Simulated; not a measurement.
free sheet of monolayer GaSe: Ga18Se18, 4 atomic planes, area 113 Å², cell height 17.8 Å with vacuum; both faces free, started from the relaxed sheet, in-plane cell fixed at 1.000 times the relaxed lattice. These are PBE, large-core Se (plane waves, PAW) values and carry that method's errors. Mean temperature 535 K, 11.0 ps sampled after 4.7 ps of Langevin dynamics; k-points: 2x2x1 mesh shifted by half a step in the plane; no spin polarisation or spin-orbit coupling.

A denser in-plane k-mesh moves the forces of one frame by 0.00 eV/Å rms. Bonds are counted up to Ga-Ga 3.09 Å, Ga-Se 3.12 Å; heights count from the centre of mass.

Problem. What happens at the sheet: give the outer plane spacing; normal motion of the outer planes over that of the middle; in-plane diffusion; coordination in the top plane; mean vibrational (phonon) frequency.

Solution. 
```
Property                                                                                       Value
---------------------------------------------------------  -----------------------------------------
outer plane spacing                                        1.18 Å against 1.17 Å at the start (+1 %)
normal motion of the outer planes over that of the middle                                        1.0
in-plane diffusion                                                          none seen within 11.0 ps
coordination in the top plane                                                           3-fold 100 %
mean vibrational (phonon) frequency                                                          4.6 THz
```
